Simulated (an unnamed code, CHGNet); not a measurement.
For ZnCl₂ (P4₂/nmc, No. 137), the machine-learned potential CHGNet 0.3.0 (trained on PBE and PBE+U data) gives:

| Item | Result |
|---|---|
| equilibrium lattice constant a | 3.787 Å |
| c axis length | 15.877 Å |

Q: What does PBE-D4 (unnamed code, plane waves, PAW) give for the same quantities?

A: 
- lattice constant a: 3.681 Å (decreases by 2.8 %)
- lattice parameter c: 10.780 Å (drops by 32 %)

Changes are worked out from the printed values.

Unless a cell is named, each level is at its own relaxed cell (CHGNet 0.3.0 37.96, PBE-D4 24.35 Å³/atom).

Caveats: this is a layered structure, and its layers stay intact but drift apart along c until they are about out of the potential's finite range, so that c is no bound layer spacing (CHGNet 0.3.0); the cell moved over 20 % in volume from its start (CHGNet 0.3.0). The unnamed code's density-functional and Hartree–Fock values are scalar-relativistic unless marked +SOC, with PAW data made under PBE.
